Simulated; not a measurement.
# CsCl-type ScPd

Level of theory: PBE (PAW).

Numerical settings: plane-wave cutoff 500 eV, scalar-relativistic PAW data made under PBE.

Cell: relaxed at this level.

```yaml
volume_per_atom: 18.21 Å³/atom
lattice_constant_a: 3.315 Å
```

Cost on a shared machine: about 40 core-seconds (a rough figure).

The program is a first-principles code.
